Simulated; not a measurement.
The parent structure is Y in the hcp (Mg type) structure (space group P6_3/mmc, No. 194; relaxed with 0.1 eV smearing).

```
CELL_PARAMETERS angstrom
      3.59431     0.00000     0.00000
     -1.79716     3.11277     0.00000
      0.00000     0.00000     5.60992
ATOMIC_POSITIONS crystal
  Y  0.66667 0.33333 0.75000
  Y  0.33333 0.66667 0.25000
```

Cartesian axes are those of the cell as printed.

Computed with an electronic-structure code, PBEsol, PAW, cutoff 420 eV, scalar-relativistic without spin-orbit coupling.

Strains are applied to the cell and any free atomic positions relax.

One change was made to it. Results:

| quantity | base | after |
|---|---|---|
| energy relative to the base (free energy F) | 0 meV/atom | +5.2 meV/atom |
| shortest interatomic distance | 6.594 bohr | 6.487 bohr |

Q: Which of these changes matches the shifts?
A) uniaxial strain ε_zz = −2.00 %
B) uniaxial strain ε_zz = +3.00 %
C) uniaxial strain ε_zz = +1.50 %
D) uniaxial strain ε_zz = +2.00 %
E) uniaxial strain ε_zz = −2.50 %

A: E, uniaxial strain ε_zz = −2.50 %. For comparison, the energy relative to the base in the other runs: uniaxial strain ε_zz = +2.00 % gives +3.1 meV/atom; uniaxial strain ε_zz = +1.50 % gives +1.8 meV/atom; uniaxial strain ε_zz = −2.00 % gives +3.3 meV/atom; uniaxial strain ε_zz = +3.00 % gives +7.0 meV/atom.

Stability against distortions was not tested. The final runs are not spin-polarised.
